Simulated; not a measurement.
Surface: Si(111) 1x1 surface, 6 top atoms, 3 bilayers, bottom bilayer H-capped and fixed, every top atom capped by H; cell 11.5 x 6.6 Å; two neighbouring H replaced by NH2; about 7 Å thick over the host's atoms, 18 atoms held. All values below come from PBE-D3(BJ) (plane waves to 420 eV, PAW). Sampling: 1x2x1 k points. The slab states were run without spin polarisation. Slab thickness, cell and mesh are as stated and are not converged limits. Energies are static: no zero-point or thermal part. Each state was relaxed from one prepared geometry.

One ZrCl4 a cell is brought to Si(111):H with two NH2. Relaxed result near the molecule:

```csv
atom,x (Å),y (Å),z (Å)
H(29),3.804,-0.110,10.976
H(44),7.656,-0.108,11.024
H(45),9.689,3.423,11.005
N(46),5.419,3.584,11.322
H(47),4.387,3.501,11.430
H(48),5.613,4.576,11.519
H(50),1.919,2.612,11.799
Zr(a0),6.070,2.758,13.588
Cl(a1),5.967,5.093,13.978
Cl(a2),6.503,2.118,15.802
Cl(a3),8.088,2.001,12.640
Cl(a4),4.074,1.494,13.337
```

What is the adsorption energy against the free ZrCl4 and the slab before, and how much of it is dispersion?

-0.93 eV (negative: bound); the D3 term gives -0.69 eV of it. Bonds to the surface: N(46)-Zr(a0) 2.50 Å.
